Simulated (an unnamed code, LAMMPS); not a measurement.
Amorphous Si, 512 atoms, melt quenched at 100 K/ps, density 0.99 of the crystal's. Cell 21.95 × 21.95 × 21.95 Å, Si512, 512 atoms. Prepared with Stillinger-Weber potential (Si.sw) in LAMMPS: melt at 3000 K, cooled from 1800 to 500 K at 100 K/ps at fixed volume, minimised. 

Basis: localised support functions (accuracy medium) on a full density matrix. k-points: zone centre alone; occupations: Fermi-Dirac, 0.030 eV; spin polarisation not allowed. Scalar-relativistic, no spin-orbit coupling.

The relaxation was stopped after a set number of steps, with force components up to 0.857 eV/Å left.

### Question
Give the energy, gap and bonding at the level PBE, support functions at accuracy medium on the grid of 420 eV (unnamed code).

### Answer

- energy over the perfect crystal(s), per atom: 0.279 eV/atom
- electronic character of the cell: no gap resolved at this smearing
- coordination (neighbours within 2.839 Å): 2.7 % 3-fold, 86.5 % 4-fold, 10.2 % 5-fold, 0.6 % 6-fold
- Si-Si bonds, mean ± spread: 2.427 ± 0.085 Å
- bond angles, mean ± spread: 107.9° ± 16.0°
- pressure: -2.35 GPa
